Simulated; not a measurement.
Start from GaN in the wurtzite structure (space group P6_3mc, No. 186).

Space group P6₃mc (No. 186); a = 3.183 Å, b = 3.183 Å, c = 5.184 Å, α = 90.00°, β = 90.00°, γ = 120.00°

```csv
atom,site,symmetry,x,y,z
Ga,2b,3m.,0.6667,0.3333,0.0010
N,2b,3m.,0.3333,0.6667,0.1242
```

The other end (x = 1) is AlN in the wurtzite structure (space group P6_3mc, No. 186): 10.40 Å³/atom, gap 4.88 eV.

The values are results of r2SCAN, spin-orbit coupling left out, not measurements.

For the base:

- Band gap = 2.35 eV
- Volume per atom = 11.37 Å³
- Gap character = direct at Γ

Perturbation: Al replaces 50.0 % of the Ga, ordered in a cell of 12 atoms (starting symmetry P3m1) and fully relaxed.

Tabulated Pauling electronegativity and covalent radius: Ga 1.81, 1.22 Å; Al 1.61, 1.21 Å.

Starting cell:

```
CELL_PARAMETERS angstrom
     -1.56865    -2.71699     0.00000
     -1.56865     2.71699     0.00000
      0.00000     0.00000   -15.32708
ATOMIC_POSITIONS crystal
  Ga 0.33333 0.66667 0.99967
  Ga 0.33333 0.66667 0.66634
  Al 0.33333 0.66667 0.33300
  Al 0.66667 0.33333 0.83300
  Al 0.66667 0.33333 0.49967
  Ga 0.66667 0.33333 0.16634
  N  0.33333 0.66667 0.79193
  N  0.33333 0.66667 0.45860
  N  0.33333 0.66667 0.12526
  N  0.66667 0.33333 0.95860
  N  0.66667 0.33333 0.62526
  N  0.66667 0.33333 0.29193
```

Question: How does this affect the mean first-shell distances?

Answer: The mean first-shell distances is Ga–N 1.938 Å (shortest bond in the end compound 1.946 Å), Al–N 1.902 Å (shortest bond in the end compound 1.888 Å).

Question: Predict the new band gap.

Answer: The band gap increases by 0.93 eV to 3.28 eV.

Question: How does this affect the volume per atom?

Answer: The volume per atom shrinks by 0.48 Å³ to 10.89 Å³.

Question: Estimate the effect on the gap character.

Answer: The gap character (in this cell's own zone, which can be folded) remains direct at Γ.

These are small ordered cells, not random alloys; other orderings at the same x differ. Stability against distortions was not tested. k-point labels follow each cell's own Brillouin zone.
